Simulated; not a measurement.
Structure of amorphous In$_{9}$Ga$_{9}$Zn$_{9}$O$_{35}$H$_{2}$ (periodic cell): The frame is taken from the quench, at a set temperature of 300 K (mean kinetic temperature of the stretch 360 K), run with the CHGNet potential and a short-range wall. O atoms were pushed apart under 1.9 Å during the dynamics, to hinder bonds among them. The volume is set by the preparation, not predicted. It is a model cell: composition and starting density were chosen by hand, and all elements were melted together. Formal charges leave 4 electrons over. The stretch lasted under a few ps.

```
CELL_PARAMETERS angstrom
      9.25172     0.00000     0.00000
      0.00000     9.25172     0.00000
      0.00000     0.00000     9.25172
ATOMIC_POSITIONS crystal
  In 0.40586 0.27105 0.33695
  In 0.68724 0.06659 0.77038
  In 0.34594 0.17533 0.91421
  In 0.95531 0.13157 0.03459
  In 0.23173 0.65652 0.27807
  In 0.69334 0.20015 0.24230
  In 0.59850 0.60491 0.21738
  In 0.42266 0.53540 0.56531
  In 0.83223 0.66916 0.84884
  Ga 0.19426 0.17319 0.59703
  Ga 0.26364 0.83590 0.57729
  Ga 0.47863 0.75876 0.85642
  Ga 0.95683 0.96723 0.48747
  Ga 0.00360 0.58640 0.51440
  Ga 0.22388 0.59984 0.84897
  Ga 0.04836 0.32196 0.34354
  Ga 0.68602 0.76418 0.52903
  Ga 0.66733 0.35460 0.91727
  Zn 0.16851 0.01017 0.23391
  Zn 0.30298 0.39714 0.07107
  Zn 0.85704 0.80685 0.23441
  Zn 0.95984 0.35104 0.75837
  Zn 0.96735 0.49579 0.09885
  Zn 0.53433 0.93528 0.10216
  Zn 0.09821 0.93187 0.83116
  Zn 0.72769 0.39014 0.56617
  Zn 0.48031 0.93456 0.38782
  O  0.45462 0.78431 0.53842
  O  0.36221 0.05737 0.58927
  O  0.40407 0.51240 0.29071
  O  0.52508 0.26620 0.80641
  O  0.50230 0.98836 0.88196
  O  0.62553 0.37911 0.10933
  O  0.09966 0.94981 0.62862
  O  0.27807 0.79499 0.79740
  O  0.82662 0.65247 0.10756
  O  0.15379 0.01211 0.01324
  O  0.49785 0.72713 0.06022
  O  0.40388 0.55695 0.78955
  O  0.90633 0.30778 0.18704
  O  0.96998 0.97051 0.28809
  O  0.61225 0.24755 0.44225
  O  0.19782 0.63965 0.51438
  O  0.76380 0.46996 0.78777
  O  0.04041 0.51897 0.30163
  O  0.28806 0.33732 0.52639
  O  0.20483 0.25316 0.21231
  O  0.75749 0.97226 0.56787
  O  0.04343 0.15552 0.46094
  O  0.19767 0.57296 0.05402
  O  0.65321 0.75289 0.74782
  O  0.64275 0.55657 0.46284
  O  0.14940 0.22582 0.78971
  O  0.04049 0.56381 0.78375
  O  0.46828 0.07687 0.23548
  O  0.95033 0.40190 0.53633
  O  0.82557 0.21999 0.86379
  O  0.86850 0.90569 0.88193
  O  0.90471 0.74887 0.48992
  O  0.64667 0.81569 0.32258
  O  0.75988 0.03146 0.09707
  O  0.26912 0.88069 0.35230
  H  0.81621 0.92946 0.97911
  H  0.43739 0.09906 0.64551
```

All values below come from PBE, scalar-relativistic without spin-orbit coupling (plane waves to 420 eV, PAW). Sampling: the zone centre alone; Fermi-Dirac width 0.02 eV; no spin polarisation.

**Question.** What static pressure (without the ions' kinetic part) does the frame have on this sampling and cutoff?

**Answer.** 4.39 GPa

**Question.** Give the DFT forces beside those of the CHGNet potential, and the mean absolute difference of the components.

**Answer.** 
```csv
atom,Fx,Fy,Fz,Fx CHGNet,Fy CHGNet,Fz CHGNet
In1,-1.26,0.87,0.81,-0.99,0.99,0.78
In2,-0.36,-1.31,-0.78,-0.24,-1.21,-0.72
In3,-0.22,0.39,1.00,-0.13,-0.20,0.13
In4,0.72,0.14,0.40,0.30,0.12,0.48
In5,-0.21,0.47,-0.34,-0.29,0.37,-0.31
In6,1.24,-0.47,-0.70,1.23,-0.42,-0.71
In7,1.29,-0.84,0.20,0.97,-0.52,0.26
In8,-0.25,-0.22,-0.67,-0.26,-0.07,-0.80
In9,0.82,1.17,1.29,0.64,1.08,0.95
Ga10,-0.73,0.62,0.92,-0.49,0.42,0.49
Ga11,0.19,-0.23,0.15,0.28,-0.15,-0.06
Ga12,0.19,0.45,-0.48,0.18,0.22,-0.37
Ga13,-1.81,-0.06,0.50,-1.62,-0.10,0.33
Ga14,0.98,-0.14,-0.10,0.85,-0.20,-0.27
Ga15,-1.17,0.48,0.51,-1.03,0.20,0.60
Ga16,0.16,-0.91,-0.01,-0.15,-0.52,0.19
Ga17,-0.12,0.29,0.38,-0.10,0.30,0.28
Ga18,-1.05,-0.21,-0.17,-0.75,-0.08,0.14
Zn19,0.35,0.95,-0.87,0.13,0.74,-0.79
Zn20,0.36,-1.01,-0.12,0.08,-0.57,0.23
Zn21,-0.20,0.92,0.23,-0.15,0.81,0.36
Zn22,1.27,0.33,-0.38,1.08,0.25,-0.27
Zn23,0.15,0.53,0.38,0.34,0.35,0.36
Zn24,0.72,-0.24,-1.07,0.63,-0.24,-0.90
Zn25,0.08,-0.20,0.86,0.02,-0.32,0.83
Zn26,-0.12,0.02,-0.54,0.05,0.12,-0.49
Zn27,-0.16,-0.05,0.40,-0.20,-0.14,0.52
O28,0.68,-0.92,0.52,0.69,-0.80,0.43
O29,-0.81,-0.93,-1.08,-0.75,-0.93,-0.96
O30,-0.21,-0.63,0.17,-0.30,-0.54,0.22
O31,1.85,-0.46,-1.32,0.71,-0.42,-0.46
O32,-0.17,-1.15,0.54,-0.09,-0.82,0.50
O33,-0.18,0.55,0.18,-0.17,0.17,0.05
O34,0.36,-0.38,-0.18,0.32,-0.17,-0.23
O35,-0.82,0.54,-0.03,-0.62,0.52,-0.06
O36,-0.52,-0.46,-1.11,-0.43,-0.48,-1.26
O37,-0.48,0.33,0.54,-0.05,0.17,0.45
O38,-0.42,1.15,-1.06,-0.29,0.86,-1.03
O39,1.29,-0.40,0.09,1.02,-0.23,0.12
O40,0.03,-1.21,-0.34,-0.09,-0.91,-0.14
O41,-0.59,-1.01,-0.75,-0.37,-0.80,-0.61
O42,0.35,0.39,0.52,0.17,0.42,0.47
O43,0.81,0.67,0.67,0.75,0.59,0.62
O44,-0.41,-0.41,-1.03,-0.36,-0.37,-0.95
O45,0.79,1.51,0.50,0.70,1.01,0.53
O46,0.62,0.81,-0.87,0.51,0.56,-0.64
O47,-0.63,-0.21,1.55,0.02,-0.16,0.61
O48,0.16,0.42,0.12,0.28,0.18,0.06
O49,0.84,0.57,0.49,0.67,0.51,0.43
O50,-0.98,0.51,-0.36,-0.75,0.26,-0.50
O51,-0.45,0.09,-0.61,-0.47,-0.06,-0.46
O52,-0.08,0.52,0.92,0.07,0.44,0.73
O53,-0.87,-0.29,-0.94,-0.34,-0.11,-0.46
O54,-0.69,0.17,-0.22,-0.43,0.15,-0.15
O55,0.50,0.47,-0.04,0.47,0.45,-0.34
O56,-1.24,-1.00,0.81,-1.16,-0.75,0.72
O57,0.63,-0.31,0.48,0.24,-0.19,0.31
O58,0.27,-0.04,0.08,0.22,-0.01,0.11
O59,-1.27,0.70,0.01,-1.09,0.75,-0.06
O60,0.79,-0.38,-0.40,0.56,-0.34,-0.23
O61,-1.11,-0.09,0.39,-1.18,0.05,0.34
O62,-0.33,-1.14,-0.07,-0.18,-0.82,0.26
H63,0.45,-0.31,-0.53,0.42,0.06,-0.53
H64,0.95,0.59,0.62,0.96,0.56,0.86
```
(forces in eV/Å)
Mean absolute difference 0.163 eV/Å against an r.m.s. DFT component of 0.69 eV/Å.
